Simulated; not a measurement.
Consider ZnGeP2 in the chalcopyrite structure (space group I-42d, No. 122; a = 5.500 Å, c = 10.845 Å). Axes: x, y, z lie along a, b, c of the conventional cell.

The values are results of PBE (PAW, no SOC), earlier PAW set, not measurements.

Strains are applied to the cell and any free atomic positions relax.

One change was made to it. Results:

The energy increases by 16 meV/atom; the pressure (mean of the normal stresses, compression positive) goes from zero to -3.08 GPa; the shortest interatomic distance grows by 0.0375 Å, from 2.360 Å to 2.397 Å.

Task: Which of these changes matches the shifts?
A. uniaxial strain ε_zz = +4.69 %
B. uniaxial strain ε_xx = +2.02 %
C. tensor shear ε_yz = −1.33 %

Result: A, uniaxial strain ε_zz = +4.69 %. For comparison, the energy relative to the base in the other runs: uniaxial strain ε_xx = +2.02 % gives +3.1 meV/atom; tensor shear ε_yz = −1.33 % gives +2.8 meV/atom.

No phonon test of stability was made.
